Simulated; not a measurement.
**Input and output of a self-consistent single point for a sheet of PbO (4 atoms in the cell) (unnamed code)**

Method of the run: PBE, PAW files (plane waves; the unnamed code).

Input as run:

Unnamed-code input:
```yaml
crystal:
  lattice:
    - [3.918512, 0.000000, 0.000000]
    - [0.000000, 3.918512, 0.000000]
    - [0.000000, 0.000000, 16.365934]
  atoms:
    - { symbol: Pb, position: [0.500000, 0.000000, 0.572282] }
    - { symbol: Pb, position: [0.000000, 0.500000, 0.427718] }
    - { symbol: O, position: [0.000000, 0.000000, 0.500000] }
    - { symbol: O, position: [0.500000, 0.500000, 0.500000] }
basis:
  ecutwfc: 420.0 eV
kpoints:
  mp_grid: { grid: [6, 6, 1] }
hamiltonian:
  xc: pbe
  pseudopotentials: { paw: { folder: ./paw }, kind: paw }
scf:
  occupations: { method: gaussian, width: 0.1 eV }
output:
  forces: true
  eigenvalues: true
  stress: true
```

Log, with long lists cut:

```
WARN dft: RAYON_NUM_THREADS=1 ignored (pool sized by the plan → 1); use --threads N
Pseudopotentials: kind: paw
Pseudopotential: Pb, paw, valence charge 14
Pseudopotential: O, paw, valence charge 6
Crystal: 4 atoms, lattice volume = 251.295 Å³
Basis set: ecut = 420 eV, 4943 PW (Γ), exchange–correlation on 54×54×240 points (8 copies of the dense FFT grid, shifted against one another)
Bands: 24, of which v1, the nominal top of the filled ones, is band 20 counted from 1 (19 counted from 0)
Symmetry: 16 space group operations
Space group: P4/nmm (ITA 129), of the structure as read, at distance tolerance 6.3e-5 Å
k-points: 10 of 36
Initial density: superposition of atomic densities (neutral atoms: chi_scale 0, normalization atom)
Initial wavefunctions: pseudopotential atomic-orbital guess
Eigensolver: davidson
Functional: x = pbe(κ = 0.804, μ = 0.2195149727645171), c = pbe(β = 0.06672455060314922)
SCF iter   1: F=—  HF=-24956.861368 eV  |F-HF|=—  |Δ(HF+E_count)|=         —  Δρ=8.03e-2  dr2=2.07e1  ethr=3.10e-3  ⟨swp⟩=6.5  Hψ=1286  notcnv=0
all-band conjugate gradients solve this SCF's bands
preconditioner: auto → Resta (q_TF=auto, 2.008 Å⁻¹)
SCF iter   2: F=—  HF=-24953.628310 eV  |F-HF|=—  |Δ(HF+E_count)|=    3.23e0  Δρ=6.84e-2  dr2=1.02e1  ethr=3.10e-3  ⟨swp⟩=5.0  Hψ=719  notcnv=0
SCF iter   3: F=—  HF=-24951.902945 eV  |F-HF|=—  |Δ(HF+E_count)|=    1.73e0  Δρ=1.25e-2  dr2=5.22e-1  ethr=3.10e-3  ⟨swp⟩=3.3  Hψ=605  notcnv=0
SCF iter   4: F=—  HF=-24951.909654 eV  |F-HF|=—  |Δ(HF+E_count)|=   6.71e-3  Δρ=9.57e-3  dr2=5.38e-1  ethr=1.30e-3  ⟨swp⟩=3.3  Hψ=479  notcnv=0
SCF iter   5: F=—  HF=-24951.834289 eV  |F-HF|=—  |Δ(HF+E_count)|=   7.54e-2  Δρ=5.32e-3  dr2=1.54e-1  ethr=1.30e-3  ⟨swp⟩=2.2  Hψ=298  notcnv=0
SCF iter   6: F=—  HF=-24951.803264 eV  |F-HF|=—  |Δ(HF+E_count)|=   3.10e-2  Δρ=3.34e-4  dr2=5.16e-4  ethr=3.85e-4  ⟨swp⟩=2.2  Hψ=336  notcnv=0
SCF iter   7: F=—  HF=-24951.803275 eV  |F-HF|=—  |Δ(HF+E_count)|=   1.15e-5  Δρ=1.69e-4  dr2=1.40e-4  ethr=1.29e-6  ⟨swp⟩=2.8  Hψ=525  notcnv=0
SCF iter   8: F=—  HF=-24951.803264 eV  |F-HF|=—  |Δ(HF+E_count)|=   1.09e-5  Δρ=1.03e-4  dr2=4.54e-5  ethr=3.51e-7  ⟨swp⟩=2.9  Hψ=419  notcnv=0
SCF iter   9: F=—  HF=-24951.803330 eV  |F-HF|=—  |Δ(HF+E_count)|=   6.56e-5  Δρ=5.34e-6  dr2=1.14e-7  ethr=1.13e-7  ⟨swp⟩=2.1  Hψ=302  notcnv=0
SCF iter  10: F=-24951.803330 eV  HF=-24951.803330 eV  |F-HF|=5.42e-9  |Δ(HF+E_count)|=   9.77e-8  Δρ=1.38e-6  dr2=1.04e-8  ethr=2.50e-10  ⟨swp⟩=8.8  Hψ=1479  notcnv=0
SCF 1 converged in 10 iterations: F = -24951.803330 eV  dr2 = 1.04e-8
SCF converged after 10 iterations
Free energy (F): -24951.803330 eV
Harris-Foulkes:  -24951.803330 eV  (|F-HF|=5.42e-9)
Internal energy: -24951.803330 eV  (E = F + TS)
E sigma→0 (E₀):  -24951.803330 eV
Fermi energy:    0.767135 eV
--- Per-component energies (eV) ---
  E_band       = -448.089313
  E_kinetic    = 926.137465
  E_local      = -17993.412225  (includes V_loc(G=0)·N_el)
  E_nonlocal   = 718.720378
  E_hartree    = 8493.863053
  E_xc         = -554.508960
  E_vxc        = -458.284964  (∫ρ·V_xc dr)
  E_paw        = -21114.050952  (= ΣΔE_a)
  E_vpaw       = -628.982683  (= ΣTr[D̂ρ^β])
  E_aug_tail   = 0.001475  (compensation charges beyond the density's cutoff)
  E_ewald      = 4571.446436
  E_smearing   = -0.000000  (= −TS)
  E_closure    = -0.000000  (closes the sum)
  Σ components = -24951.803330   (vs F -24951.803330, Δ=0.00e0)
--- Forces (eV/Å), atoms counted from 1 ---
  atom   1  Pb     0.00000000     0.00000000     1.06423852
  atom   2  Pb     0.00000000     0.00000000    -1.06423852
  atom   3  O      0.00000000     0.00000000    -0.00000000
  atom   4  O      0.00000000     0.00000000     0.00000000
  max |Σ_I F_I| component: 0.00e0 eV/Å
--- Stress (GPa, compression-positive) ---
        2.282995       0.000000       0.000000
        0.000000       2.282995       0.000000
        0.000000       0.000000       1.605313
  P = ⅓ Tr σ = 2.0571 GPa (20.571 kbar)
  The stress holds the Pulay correction. Without it, at fixed plane waves, as pw.x and ABINIT print it: P = 1.9942 GPa
--- Band table (eV; the first three rows and the last of 10) ---
  k-point 0: bands = ["-18.7277", "-18.0814", "-16.0306", "-16.0306", "-16.0145", "-15.9573", "-15.8741", "-15.8361", "-15.8361", "-15.8088", "-15.7987", "-14.3827", "-8.0341", "-5.4816", "-4.4018", "-4.4018", "-1.8553", "-1.7906", "-1.7906", [...]
  k-point 1: bands = ["-18.6651", "-18.1095", "-16.0266", "-16.0175", "-15.9921", "-15.9343", "-15.9069", "-15.8355", "-15.8184", "-15.8022", "-15.7290", "-14.4575", "-7.9972", "-5.7278", "-4.4347", "-4.2394", "-2.2546", "-1.9828", "-1.7811", [...]
  k-point 2: bands = ["-18.5137", "-18.1986", "-16.0149", "-15.9853", "-15.9549", "-15.9475", "-15.8730", "-15.8223", "-15.8066", "-15.8066", "-15.4987", "-14.7100", "-7.8156", "-6.4704", "-4.2287", "-3.7895", "-2.7619", "-2.4922", "-1.8121", [...]
  k-point 9: bands = ["-18.2978", "-18.2978", "-15.9441", "-15.9441", "-15.8575", "-15.8575", "-15.8145", "-15.8145", "-15.8025", "-15.8025", "-14.9571", "-14.9571", "-8.3787", "-8.3787", "-3.8634", "-3.8634", "-1.8299", "-1.8299", "-1.1414", [...]
```

The run converged in 10 iterations.

The starting cell was generated: these elements placed on a structure prototype, without a prior relaxation; it need not be a known phase or ordering of this composition. Its lattice was rescaled in the plane by a random factor within 2.5 % of one. Spin-orbit coupling is off. Forces in this geometry exceed 1 eV/Å.
